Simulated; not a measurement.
Cell of (GaP)9/(GaAs)5 wurtzite (0001) superlattice on GaAs (GaP and GaAs held in this type, which need not be the stable form), with its geometry taken from a PBE run:

```xyz
28
Lattice="4.0496 0.0000 0.0000 -2.0248 3.5070 0.0000 0.0000 0.0000 45.0797" Properties=species:S:1:pos:R:3 pbc="T T T"
Ga     0.0000     2.3380    -0.1009
P      0.0000     2.3380     2.2987
Ga     2.0248     1.1690     3.0520
P      2.0248     1.1690     5.4552
Ga     0.0000     2.3380     6.2076
P      0.0000     2.3380     8.6107
Ga     2.0248     1.1690     9.3632
P      2.0248     1.1690    11.7662
Ga     0.0000     2.3380    12.5187
P      0.0000     2.3380    14.9216
Ga     2.0248     1.1690    15.6740
P      2.0248     1.1690    18.0768
Ga     0.0000     2.3380    18.8292
P      0.0000     2.3380    21.2320
Ga     2.0248     1.1690    21.9843
P      2.0248     1.1690    24.3872
Ga     0.0000     2.3380    25.1398
P      0.0000     2.3380    27.5449
Ga     2.0248     1.1690    28.2922
As     2.0248     1.1690    30.7903
Ga     0.0000     2.3380    31.6314
As     0.0000     2.3380    34.1252
Ga     2.0248     1.1690    34.9670
As     2.0248     1.1690    37.4611
Ga     0.0000     2.3380    38.3030
As     0.0000     2.3380    40.7968
Ga     2.0248     1.1690    41.6391
As     2.0248     1.1690    44.1310
```

All values below come from r2SCAN (plane waves to 500 eV, PAW). No spin–orbit coupling. Its k-point mesh 9×9×1, Fermi–Dirac width 0.01 eV.

Question: Give the plane-averaged electrostatic potential energy of an electron along the normal (the smooth PAW potential), about its mean over the cell.

Answer: (z (Å), V (eV)): (0.000, -1.72); (0.501, 1.68); (1.002, 5.01); (1.503, 3.71); (2.004, -3.20); (2.504, -7.13); (3.005, -3.18); (3.506, 0.43); (4.007, 4.39); (4.508, 4.66); (5.009, -1.01); (5.510, -6.80); (6.011, -4.76); (6.512, -0.62); (7.012, 3.31); (7.639, 4.75); (8.139, -0.64); (8.640, -6.67); (9.141, -5.04); (9.642, -0.79); (10.143, 3.08); (10.644, 5.07); (11.145, 1.62); (11.646, -5.39); (12.146, -6.43); (12.647, -1.80); (13.148, 1.77); (13.649, 4.98); (14.150, 3.40); (14.651, -3.60); (15.152, -7.16); (15.653, -3.02); (16.154, 0.55); (16.654, 4.46); (17.155, 4.48); (17.656, -1.47); (18.157, -6.99); (18.658, -4.55); (19.159, -0.51); (19.660, 3.45); (20.161, 4.96); (20.662, 0.82); (21.162, -5.95); (21.663, -6.06); (22.164, -1.50); (22.790, 3.24); (23.291, 4.98); (23.792, 1.17); (24.293, -5.72); (24.794, -6.28); (25.295, -1.68); (25.796, 1.93); (26.296, 4.96); (26.797, 3.08); (27.298, -4.02); (27.799, -7.20); (28.300, -2.85); (28.801, 0.74); (29.302, 4.62); (29.803, 4.60); (30.304, 1.38); (30.804, 0.07); (31.305, -3.62); (31.806, -1.33); (32.307, 2.23); (32.808, 5.16); (33.309, 3.41); (33.810, 1.17); (34.311, -1.35); (34.812, -3.48); (35.312, -0.22); (35.813, 3.70); (36.314, 5.19); (36.815, 2.14); (37.316, 0.95); (37.942, -3.46); (38.443, -1.51); (38.944, 1.98); (39.445, 5.16); (39.946, 3.75); (40.446, 1.26); (40.947, -0.97); (41.448, -3.53); (41.949, -0.39); (42.450, 3.47); (42.951, 5.29); (43.452, 2.44); (43.953, 1.13); (44.454, -2.41); (44.954, -2.62)
